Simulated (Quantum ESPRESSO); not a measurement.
Quantum ESPRESSO 7.5, DFT, PBE, plane waves, PseudoDojo 0.5 standard norm-conserving PBE (local tails restored to the Coulomb form): fcc Ni, 1 atom, spin-polarised from a ferromagnetic start (nspin = 2, starting_magnetization 0.1 on Ni). Basis and mesh were picked for this test and aren't claimed converged.

```fortran
&CONTROL
  calculation = 'scf'
  pseudo_dir = './pseudo'
  outdir = './out'
  tprnfor = .true.
  tstress = .false.
/
&SYSTEM
  ibrav = 0
  nat = 1
  ntyp = 1
  ecutwfc = 98.0
  ecutrho = 392.0
  occupations = 'smearing'
  smearing = 'mv'
  degauss = 0.02
  nspin = 2
  starting_magnetization(1) = 0.1
/
&ELECTRONS
  conv_thr = 1e-09
/
ATOMIC_SPECIES
Ni 58.6934 Ni.upf
CELL_PARAMETERS angstrom
  0.000000000000   1.762000000000   1.762000000000
  1.762000000000   0.000000000000   1.762000000000
  1.762000000000   1.762000000000   0.000000000000
ATOMIC_POSITIONS crystal
Ni   0.000000000000   0.000000000000   0.000000000000
K_POINTS automatic
15 15 15 0 0 0
```

```bash
OMP_NUM_THREADS=1 mpirun -np 48 pw.x -nk 4 -in pw.in
```

The program reports k-points computed: 120, bands: 13, electrons: 18, G-vectors of the density: 9721, FFT grid: 30×30×30, symmetry operations: 48.

Machine: one whole node, Intel Xeon 6 (Granite Rapids), 96 cores on 1 socket, 2 hardware threads a core, 3 L3 cache groups, 3 NUMA nodes.

On 48 ranks this takes 2.4 s. Wall times, medians of two to five repeats, each run alone on the node (launch to exit). Unless noted, each process is bound to its own block of adjacent cores. Build: conda-forge: Open MPI 5.0, OpenMP, OpenBLAS 0.3.34 (pthreads), FFTW, ScaLAPACK, ELPA. Other compilers and libraries give other times. Scratch files lie in a memory file system.

**Question.** What should be changed to get the same answer (within 1.0 meV/atom in energy, 0.020 μB/atom in absolute magnetization) sooner? Keep to 48 cores.

**Answer.** One answer among several that fit: going from -nk 4 to -nk 24, one of the fastest of the measured ones that keep the result.

```diff
-OMP_NUM_THREADS=1 mpirun -np 48 pw.x -nk 4 -in pw.in
+OMP_NUM_THREADS=1 mpirun -np 48 pw.x -nk 24 -in pw.in
```

Time: 2.4 s to 1.7 s (1.4× as fast). The largest move is in FFTs of H·ψ (vloc_psi): 0.83 s to 0.44 s. These two results differ by: energy equal as printed, absolute magnetization equal as printed. Others tried: -nk 16 (1.7 s); -nk 48 (1.8 s); -nk 8 (1.8 s); -nk 12 (1.9 s); -nk 6 (2.0 s); -nk left out (the program takes 4) (2.4 s); -nk 3 (2.7 s); -nk 2 (4.0 s); -nk 1 (8.3 s). Repeats scatter by up to 5 %. Launch, exit and the like take 0.65 s of the 1.7 s.
